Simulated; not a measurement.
Unnamed-code run on TiP (P6_3/mmc, 4 atoms in the cell): self-consistent single point.

Level of theory: LDA (PW92), PAW files made with PBE (plane waves; the unnamed code).

```yaml
crystal:
  lattice:
    - [4.23391, 0.00000, 0.00000]
    - [-2.11695, 3.66667, 0.00000]
    - [0.00000, 0.00000, 4.87092]
  atoms:
    - { symbol: Ti, position: [0.66667, 0.33333, 0.75000] }
    - { symbol: Ti, position: [0.33333, 0.66667, 0.25000] }
    - { symbol: P, position: [0.33333, 0.66667, 0.75000] }
    - { symbol: P, position: [0.66667, 0.33333, 0.25000] }
```

Reference input (self-consistent single point, DFT, PBEsol, plane waves, PAW files made with PBE): basis.ecutwfc = 420 eV; kpoints.mp_grid.grid = 9 9 7; hamiltonian.xc = pbesol; hamiltonian.pseudopotentials = {kind: paw} (the program's default PAW files); scf.occupations.method = fermi_dirac; scf.occupations.width = 0.1 eV. This run's input differs from it in these lines:

Unnamed-code input:
```diff
@@ -16,3 +16,3 @@
 hamiltonian:
-  xc: pbesol
+  xc: lda
   pseudopotentials:
```

The program printed (abridged):

```
SCF iter   1: F=—  HF=-6356.893797 eV  |F-HF|=—  |Δ(HF+E_count)|=         —  Δρ=3.70e-2  dr2=1.41e0  ethr=3.10e-3  ⟨swp⟩=5.8  Hψ=4991  notcnv=0
all-band conjugate gradients solve this SCF's bands
preconditioner: auto → Kerker (q_TF=auto, 2.388 Å⁻¹)
SCF iter   2: F=—  HF=-6356.596138 eV  |F-HF|=—  |Δ(HF+E_count)|=   2.98e-1  Δρ=2.24e-2  dr2=6.24e-1  ethr=3.10e-3  ⟨swp⟩=2.0  Hψ=1496  notcnv=0
   [... lines left out ...]
SCF iter   5: F=—  HF=-6356.353911 eV  |F-HF|=—  |Δ(HF+E_count)|=   3.76e-4  Δρ=8.12e-4  dr2=4.65e-4  ethr=2.79e-5  ⟨swp⟩=2.0  Hψ=1348  notcnv=0
SCF iter   6: F=—  HF=-6356.354033 eV  |F-HF|=—  |Δ(HF+E_count)|=   1.21e-4  Δρ=1.32e-4  dr2=1.20e-5  ethr=1.37e-6  ⟨swp⟩=2.5  Hψ=1746  notcnv=0
SCF iter   7: F=—  HF=-6356.354040 eV  |F-HF|=—  |Δ(HF+E_count)|=   7.54e-6  Δρ=2.41e-5  dr2=3.18e-7  ethr=3.53e-8  ⟨swp⟩=2.0  Hψ=1388  notcnv=0
SCF iter   8: F=-6356.354041 eV  HF=-6356.354041 eV  |F-HF|=4.66e-9  |Δ(HF+E_count)|=   1.78e-7  Δρ=3.82e-6  dr2=9.19e-9  ethr=2.94e-10  ⟨swp⟩=7.3  Hψ=4570  notcnv=0
SCF 1 converged in 8 iterations: F = -6356.354041 eV  dr2 = 9.19e-9
Free energy (F): -6356.354041 eV
Internal energy: -6356.239276 eV  (E = F + TS)
E sigma→0 (E₀):  -6356.296658 eV
Entropy (-TS):   -0.114765 eV (-28.691 meV/atom)
Fermi energy:    9.389278 eV
--- Forces (eV/Å), atoms counted from 1 ---
  atom   1  Ti     0.00000000     0.00000000     0.00000000
   [... zero for the other atoms too ...]
--- Stress (GPa, compression-positive) ---
       -5.526785       0.000000       0.000000
        0.000000      -5.526785      -0.000000
        0.000000      -0.000000      -7.334325
  P = ⅓ Tr σ = -6.1293 GPa (-61.293 kbar)
  The stress holds the Pulay correction. Without it, at fixed plane waves, as pw.x and ABINIT print it: P = -6.1536 GPa
```

The run converged in 8 iterations. Against the reference run the pressure goes from -3.44 to -6.13 GPa.

The starting cell comes from a database of computed structures (which also holds hypothetical and non-ambient phases and stackings), without a prior relaxation at this level. This one, with flat BN-like layers of Ti and P, is a hypothetical phase, not the known TiP of the TiAs type, which has the same space group. Spin polarisation is off, so a magnetic state, if there is one, cannot be reached. With a pressure of about -6 GPa the cell is away from its equilibrium volume at this level. The unnamed code's pressure includes its estimate of the finite-basis (Pulay) stress.
